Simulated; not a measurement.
A structure of (MgSe)7/(HgSe)7 zinc blende (110) superlattice on MgSe (MgSe held in this type, which need not be the stable form) off equilibrium:

```xyz
28
Lattice="4.2393 0.0000 0.0000 0.0000 5.9949 0.0000 0.0000 0.0000 30.8522" Properties=species:S:1:pos:R:3 pbc="T T T"
Mg     0.0000     0.0000     0.0000
Se     2.1197     1.4987     0.0000
Mg     2.1197     2.9975     2.1197
Se     0.0000     4.4962     2.1197
Mg     0.0000     0.0000     4.2393
Se     2.1197     1.4987     4.2393
Mg     2.1197     2.9975     6.3589
Se     0.0000     4.4962     6.3589
Mg     0.0000     0.0000     8.4786
Se     2.1197     1.4987     8.4786
Mg     2.1197     2.9975    10.5982
Se     0.0000     4.4962    10.5982
Mg     0.0000     0.0000    12.7179
Se     2.1197     1.4987    12.7179
Hg     2.1197     2.9975    14.9216
Se     0.0000     4.4962    14.9216
Hg     0.0000     0.0000    17.2094
Se     2.1197     1.4987    17.2094
Hg     2.1197     2.9975    19.4972
Se     0.0000     4.4962    19.4972
Hg     0.0000     0.0000    21.7850
Se     2.1197     1.4987    21.7850
Hg     2.1197     2.9975    24.0728
Se     0.0000     4.4962    24.0728
Hg     0.0000     0.0000    26.3606
Se     2.1197     1.4987    26.3606
Hg     2.1197     2.9975    28.6485
Se     0.0000     4.4962    28.6485
```

Method: PBE (plane waves to 420 eV, PAW). Scalar-relativistic, without spin–orbit coupling. Its k-point mesh 7×5×1, Fermi–Dirac width 0.01 eV.

Question: What forces act on the atoms (eV/Å, in the order given), and what is the pressure?

Answer: 
| atom | Fx | Fy | Fz |
|---|---|---|---|
| Mg1 | 0.000 | -0.037 | -0.150 |
| Se2 | 0.000 | -0.332 | 0.230 |
| Mg3 | 0.000 | 0.019 | -0.017 |
| Se4 | 0.000 | -0.014 | -0.018 |
| Mg5 | 0.000 | 0.005 | -0.003 |
| Se6 | 0.000 | -0.005 | 0.000 |
| Mg7 | 0.000 | 0.002 | 0.000 |
| Se8 | 0.000 | -0.001 | 0.000 |
| Mg9 | 0.000 | 0.005 | 0.003 |
| Se10 | 0.000 | -0.005 | 0.000 |
| Mg11 | 0.000 | 0.019 | 0.017 |
| Se12 | 0.000 | -0.014 | 0.018 |
| Mg13 | 0.000 | -0.037 | 0.150 |
| Se14 | 0.000 | -0.332 | -0.230 |
| Hg15 | 0.000 | -0.308 | 0.143 |
| Se16 | 0.000 | 0.627 | -0.057 |
| Hg17 | 0.000 | -0.375 | -0.019 |
| Se18 | 0.000 | 0.411 | 0.026 |
| Hg19 | 0.000 | -0.374 | -0.012 |
| Se20 | 0.000 | 0.383 | 0.002 |
| Hg21 | 0.000 | -0.373 | 0.000 |
| Se22 | 0.000 | 0.377 | 0.000 |
| Hg23 | 0.000 | -0.374 | 0.012 |
| Se24 | 0.000 | 0.383 | -0.002 |
| Hg25 | 0.000 | -0.375 | 0.019 |
| Se26 | 0.000 | 0.411 | -0.026 |
| Hg27 | 0.000 | -0.308 | -0.143 |
| Se28 | 0.000 | 0.627 | 0.057 |

Pressure: 1.57 GPa.
